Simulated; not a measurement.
Given:

```xyz
2
Lattice="4.0532 0.0000 0.0000 0.0000 4.0532 0.0000 0.0000 0.0000 4.0127" Properties=species:S:1:pos:R:3 pbc="T T T"
Tl     0.0000     0.0000     0.0000
Br     2.0266     2.0266     2.0063
```

No spin polarisation.

Method: PBE (PAW, scalar-relativistic without spin-orbit coupling). Γ-centred 8×8×8 mesh, Fermi–Dirac width 0.05 eV.

Question: Predict the stress (xx, yy, zz, yz, xz, xy; compression positive).

Answer: (0.11, 0.11, 0.36, 0.00, 0.00, 0.00) GPa.

Question: What is the computed hole mass?

Answer: 0.49 mₑ along x, 0.30 mₑ along y, 0.53 mₑ along z (at X).

Question: What is the computed gap character?

Answer: Indirect, X → Z.

Spin-orbit coupling, missing from the scalar runs, can matter with Tl. The cells carry an imposed strain or load. Masses are band curvatures over ±0.01 Å⁻¹ around the edge. No phonon test of stability was made. The cell was made from TlBr in the CsCl type structure (space group Pm-3m, No. 221) by this change: uniaxial strain ε_zz = −1.00 %.
